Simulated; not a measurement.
ZnSe under load (space group I-4m2), PBE with spin-orbit coupling, rigid bands. Condition of this run: biaxial stress in (001) of -0.8 GPa (compression positive) (the target of the relaxation). Band gap 1.17 eV, N_c = 8.46e17 cm⁻³ and N_v = 1.14e19 cm⁻³ at 300 K, conductivity masses along y (a = (0.00, 2.85, 2.78) Å; b = (2.85, 0.00, 2.78) Å; c = (2.85, 2.85, 0.00) Å) of 0.107 mₑ (electrons) and 0.691 mₑ (holes). Take k_BT = 0.02585 eV.

Question: Find the intrinsic carrier density and the intrinsic Fermi level.

Answer: n_i = √(N_c N_v) exp(−E_g/2k_BT) = 3.11e18 × exp(−22.63) = 4.6e8 cm⁻³. The level lies (k_BT/2) ln(N_v/N_c) = 34 meV from mid-gap (positive towards the conduction band). Each 0.1 eV added to the gap lowers n_i by a factor of 6.9.

Question: A film of it is 5 nm thick, with its normal along the direction named. Estimate the confinement energies in an infinite well.

Answer: ħ²π²/(2m t²) = 0.376 eV·nm²/(m/mₑ × t²) gives 141 meV for electrons and 21.8 meV for holes, so the gap would widen to about 1.33 eV. Finite barriers and nonparabolic bands lower this, and with several valleys or bands the heaviest mass along the normal sets the lowest level, not this average.

Question: What thermal injection velocity √(2k_BT/πm) limits a ballistic channel along the direction named?

Answer: 1.64e7 cm/s for electrons and 6.47e6 cm/s for holes, a ratio of √(m_h/m_e) = 2.54, for dilute carriers.

Rigid bands with the computed gap; masses take one relaxation time for all states. Geometry: cell and atoms relaxed with PBEsol.
